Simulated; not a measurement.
Base system: BeSe in the zinc blende structure (space group F-43m, No. 216; a = 5.129 Å).

The other end (x = 1) is BeS in the zinc blende structure (space group F-43m, No. 216): 14.15 Å³/atom, gap 2.91 eV.

All numbers come from PBEsol/PAW, no spin-orbit coupling.

Before the change:

The band gap is 2.47 eV.

Modification: S replaces 75.0 % of the Se, ordered in a cell of 8 atoms (starting symmetry Amm2) and fully relaxed.

Starting cell:

```xyz
8
Lattice="0.0000 -2.4570 -2.4570 -4.9139 2.4570 -2.4570 4.9139 2.4570 -2.4570" Properties=species:S:1:pos:R:3 pbc="T T T"
Se    -1.2285     1.2285    -3.6854
S      1.2285     3.6854    -3.6854
S      1.2285     1.2285    -1.2285
S      3.6854     1.2285    -3.6854
Be     0.0000     0.0000     0.0000
Be     2.4570     0.0000    -2.4570
Be     2.4570     2.4570    -4.9139
Be     0.0000     2.4570    -2.4570
```

**Question.** How does this affect the band gap, gap character and mean first-shell distances?

**Answer.** The band gap decreases by 0.07 eV, from 2.47 eV to 2.40 eV; the gap character (in this cell's own zone, which can be folded) is indirect, Γ → T; the mean first-shell distances comes out as Se–Be 2.180 Å (end compound 2.221 Å), S–Be 2.110 Å (end compound 2.095 Å).

Each cell is one ordered arrangement of few atoms, which overstates ordering effects compared with a random alloy. No phonon test of stability was made. k-point labels follow each cell's own Brillouin zone.
